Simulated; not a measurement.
**What Eu on a Ba site, symmetric start (arrangement A) does to BaF2**

Take an 18-atom supercell of BaF$_{2}$ in the fluorite structure (space group Fm-3m, No. 225; a = 6.246 Å) at its relaxed geometry as the base.

One thing is altered: a neutral Eu on a Ba site, symmetric start (arrangement A), atoms relaxed at fixed cell.

Computed with PBE/PAW, scalar-relativistic without spin-orbit coupling. k-mesh 4×4×4 (Γ-centred); smearing 0.01 eV (Fermi–Dirac).

| quantity | base | changed | shift |
|---|---|---|---|
| pressure | 0.0 GPa | -1.5 GPa | -1.5 GPa |
| gap of the supercell | 6.73 eV | 0.29 eV | -6.44 eV |
| energy gained by relaxation | – | 0.13 eV | – |
| largest displacement of a host atom from its site in the perfect cell | – | 0.08 Å | – |
| mean distance from the defect site to its nearest host atoms | 2.70 Å | 2.62 Å | -0.08 Å |

Final structure:

```
CELL_PARAMETERS angstrom
      3.12321     6.24642     3.12321
      3.12321    -6.24642     3.12321
      6.24642     3.12321    -3.12321
ATOMIC_POSITIONS crystal
  Eu 0.16667 0.50000 0.66667
  Ba 0.00197 0.00000 0.99605
  Ba 0.33136 0.00000 0.33728
  Ba 0.66667 0.00000 0.66667
  Ba 0.49986 0.50000 0.00028
  Ba 0.83347 0.50000 0.33305
  F  0.53050 0.62098 0.66667
  F  0.37511 0.12549 0.99951
  F  0.70796 0.12549 0.33382
  F  0.04594 0.13609 0.66667
  F  0.88386 0.62092 0.98943
  F  0.20663 0.62092 0.34390
  F  0.28740 0.86391 0.66667
  F  0.12670 0.37908 0.98943
  F  0.44947 0.37908 0.34390
  F  0.80283 0.37902 0.66667
  F  0.62537 0.87451 0.99951
  F  0.95822 0.87451 0.33382
```

The magnetic state is the one reached from the starting moments; the real material's order can differ, and small cells can't hold many antiferromagnetic ones. The state of the 4f shell was not checked for lower solutions. In so small a cell the defect repeats every few ångströms: this is an ordered compound, not a dilute defect. The defect started on the symmetric site and kept its symmetry, so it may sit on a saddle. The defect cell is spin-polarised and ends with 7.0 μB.
